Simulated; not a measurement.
```
CELL_PARAMETERS angstrom
      4.04981     0.00000     0.00000
     -2.02490     3.50724     0.00000
      0.00000     0.00000     6.67447
ATOMIC_POSITIONS crystal
  Ga 0.00000 0.00000 0.00045
  As 0.00000 0.00000 0.37455
  Ga 0.66667 0.33333 0.50045
  As 0.66667 0.33333 0.87455
```

Methods: PBE (plane waves to 420 eV, PAW); HSE06 (plane waves to 420 eV, PAW). Geometries and values that name no level are of the first. No spin–orbit coupling; PBE gaps are too small against experiment. Its k-point mesh 12×12×6, Fermi–Dirac width 0.01 eV. HSE06 ran on meshes of its own (6×6×3); its edges and gaps are taken over the mesh and over extra points off it, mostly where PBE has its edges.

**Question.** Which polytype is this, and how does it compare with the cubic form?

**Answer.** GaAs 2H (hh), stacking AC, hexagonality 100 %, space group P6_3mc (in a form that need not be the stable one); +12.0 meV/atom against 3C, layer spacing over a = 0.8240 (ideal 0.8165), HSE06 gap 1.01 eV.
